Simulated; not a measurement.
Reference: BaTiO₃ (R3m), PBEsol, rigid bands (plane waves, PAW, scalar-relativistic); axes and stresses refer to this cell.

```xyz
5
Lattice="2.8173 1.6266 2.3083 -2.8173 1.6266 2.3083 0.0000 -3.2531 2.3083" Properties=species:S:1:pos:R:3 pbc="T T T"
Ba     0.0000     0.0000     0.0027
Ti     0.0000     0.0000     3.5416
O     -1.3909     0.8030     4.5226
O      0.0000    -1.6061     4.5226
O      1.3909     0.8030     4.5226
```

The electron mass along z is 1.12 mₑ. The electron mass along x comes out as 1.35 mₑ and the Seebeck coefficient, n-type 1e19 cm⁻³ is -429 μV/K.

Change: spin-orbit coupling switched on. What happens to electron mass along z, electron mass along x, Seebeck coefficient, n-type 1e19 cm⁻³?

electron mass along z moves little, to 1.13 mₑ; electron mass along x grows to 1.43 mₑ; Seebeck coefficient, n-type 1e19 cm⁻³ moves little, to -430 μV/K.

Masses are for dilute carriers at 300 K, harmonic means over directions unless an axis is named. Seebeck coefficients are for the stated density at 300 K, with one relaxation time for all states and whether or not that doping can be reached. Spin-orbit coupling is left out unless a row names it. 

BaTiO3 (R3m) is not the form stable at room temperature and pressure; it is a metastable, high-pressure, high- or low-temperature or hypothetical form.
